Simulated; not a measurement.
# A computed series for SrCl2: response to strain

Take SrCl$_{2}$ in the fluorite structure (space group Fm-3m, No. 225) as the base.

```
SrCl2
1.0
    0.00000     3.45392     3.45392
    3.45392     0.00000     3.45392
    3.45392     3.45392     0.00000
Sr Cl
1 2
Direct
  0.00000   0.00000   0.00000
  0.25000   0.25000   0.25000
  0.75000   0.75000   0.75000
```

Cartesian axes are those of the cell as printed.

Strains are applied to the cell and any free atomic positions relax; under biaxial strain the out-of-plane vector relaxes too.

Method: PBEsol (PAW, scalar-relativistic without spin-orbit coupling).

| biaxial strain, plane normal [001], relaxed out of plane (%) | out-of-plane strain (%) |
|---|---|
| 0 | 0.00 |
| 0.5 | -0.27 |
| 1 | ? |
| 1.5 | -0.79 |
| 2 | -1.04 |
| 2.5 | -1.27 |
| 3 | -1.50 |

Problem. Fit ε⊥ = −νε + γε² (strains in %) to the rows shown and predict the withheld row.

Solution. Least squares on the printed values gives ν = 0.55 (the biaxial Poisson response) and γ = 0.018 (largest residual 0.00 %); this predicts -0.54 %, and the run gives -0.54 %, in agreement.

Whether these cells are dynamically stable was not tested.
